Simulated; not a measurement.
## zinc-blende BP: the defect B vacancy + P vacancy (V_B+V_P)

Method: PBE, PAW (plane waves to 420 eV). The supercell holds 64 host sites (2×2×2 repeats of the unit cell), with a 2×2×2 shifted k-point sampling for the final energies. Sites at the start: the B site; P 1.97 Å away. Charged cells carry a point-charge image correction with potential alignment at far atoms. Dielectric constants: PBE linear response of the host. Host gap at this level: 1.25 eV. Finite-size and sampling errors can reach tenths of an eV here. The semilocal functional narrows the gap, so deep levels can fall outside it. Spin–orbit coupling is left out. Each state is the lowest found from its start.

Formation energies E_f are given with the Fermi level at the valence-band maximum. Chemical conditions: B-rich (Δμ(B) = -0.24 eV, Δμ(P) = -0.61 eV, bounded by B12P2 (R-3m), B6P (R-3m); only phases computed here count, gases as isolated molecules at 0 K); P-rich (Δμ(B) = -0.86 eV, Δμ(P) = 0.00 eV; only phases computed here count, gases as isolated molecules at 0 K). Reference phases: B: alpha boron, P: black phosphorus.

```csv
charge,moment (μB),largest move off a lattice site (Å),image correction with alignment (eV),"E_f, B-rich (eV)","E_f, P-rich (eV)",above the lowest spin state (eV)
+1†,fractional,0.15,-0.36,–,–,0.00
0†,fractional,0.11,0.00,6.32,6.32,0.00
0†,not spin-polarised,0.11,0.00,6.33,6.33,0.01
−1†,quenched,0.10,0.69,–,–,0.00
```

† Not settled in this cell, so no level is given: charge +1: fractional moment, a level filled in part, a large or scattered potential alignment, level within 0.1 eV of a band edge or past it; charge 0: fractional moment, a level filled in part; charge −1: a level filled in part.

Starting moments that weren't kept: charge +1 began with 1 μB and ended with 0.5; charge 0 began with 2 μB and ended with 0.5; charge −1 began with 1 μB and ended with 0.0.

All states together cost around 24 core-minutes (rough).
